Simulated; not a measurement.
Take Be in the hcp (Mg type) structure (space group P6_3/mmc, No. 194; a = 2.2645 Å, c = 3.5609 Å) as the base.

The other end (x = 1) is Li in the hcp (Mg type) structure (space group P6_3/mmc, No. 194; a model cell): 20.23 Å³/atom, gap zero; this end may not be an ambient phase.

Computed with PBE (PAW, no spin-orbit coupling), earlier PAW set.

Now apply this change: Li replaces 25.0 % of the Be, ordered in a cell of 8 atoms (starting symmetry P2_1/m) and fully relaxed.

Tabulated Pauling electronegativity and covalent radius: Be 1.57, 0.96 Å; Li 0.98, 1.28 Å.

Starting cell:

```yaml
crystal:
  lattice:
    - [-2.52694, 0.00000, 0.00000]
    - [0.00000, -4.37680, 3.97360]
    - [0.00000, 4.37680, 3.97360]
  atoms:
    - { symbol: Be, position: [0.00000, 0.20833, 0.54167] }
    - { symbol: Be, position: [0.50000, 0.95833, 0.79167] }
    - { symbol: Be, position: [0.00000, 0.70833, 0.04167] }
    - { symbol: Li, position: [0.50000, 0.45833, 0.29167] }
    - { symbol: Be, position: [0.50000, 0.04167, 0.20833] }
    - { symbol: Li, position: [0.00000, 0.79167, 0.45833] }
    - { symbol: Be, position: [0.50000, 0.54167, 0.70833] }
    - { symbol: Be, position: [0.00000, 0.29167, 0.95833] }
```

Question: What happens to the mixing energy?

Answer: The mixing energy comes out as +0.13 eV/atom (to 0.01 eV only: unlike meshes or grids).

Question: Predict the new deviation of the volume from the linear.

Answer: The deviation of the volume from the linear (Vegard-type) interpolation comes out as -16.3 %.

These are small ordered cells, not random alloys; other orderings at the same x differ. Stability against distortions was not tested. This is not the structure that Li has at room temperature and ambient pressure.
